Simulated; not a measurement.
The parent structure is WSi$_{2}$ (space group I4/mmm, No. 139; a = 3.229 Å, c = 7.867 Å).

The other end (x = 1) is Os2W (space group I4/mmm, No. 139; a hypothetical phase, not in the database extracts checked): 15.30 Å³/atom, gap zero; this end may not be an ambient phase.

Calculations: PBE/PAW, without spin-orbit coupling.

For the base:

The shortest interatomic distance comes out as 2.603 Å.

Perturbation: a fraction x = 0.375 of the Si sites is given to Os, ordered in a cell of 12 atoms (starting symmetry Pmm2) and fully relaxed.

Tabulated Pauling electronegativity and covalent radius: Si 1.90, 1.11 Å; Os 2.20, 1.44 Å.

Starting cell:

```xyz
12
Lattice="-3.2764 0.0000 0.0000 0.0000 -6.5528 0.0000 0.0000 0.0000 7.9824" Properties=species:S:1:pos:R:3 pbc="T T T"
W      0.0000     0.0000     0.0000
W     -1.6382    -4.9146     3.9912
W      0.0000    -3.2764     0.0000
W     -1.6382    -1.6382     3.9912
Si     0.0000    -6.5528     2.6707
Si    -1.6382    -4.9146     6.6619
Si     0.0000    -3.2764     2.6707
Si    -1.6382    -1.6382     6.6619
Si     0.0000     0.0000     5.3116
Os    -1.6382    -4.9146     1.3205
Os     0.0000    -3.2764     5.3116
Os    -1.6382    -1.6382     1.3205
```

Question: How does this affect the deviation of the volume from the linear?

Answer: The deviation of the volume from the linear (Vegard-type) interpolation is -0.7 %.

Question: What does the calculation give for the shortest interatomic distance after the change?

Answer: The shortest interatomic distance drops by 0.1304 Å, from 2.603 Å to 2.472 Å.

Question: Estimate the effect on the mixing energy.

Answer: The mixing energy comes out as -0.04 eV/atom (to 0.01 eV only: unlike meshes or grids) (against an end that may be hypothetical).

These are small ordered cells, not random alloys; other orderings at the same x differ. Whether these cells are dynamically stable was not tested. The final runs are not spin-polarised. Os2W has a high density of states at the Fermi level and may be magnetic at this level. Under x(Os) = 0.375, 12 atoms, Pmm2 the cell changed shape so far that it is another structure.
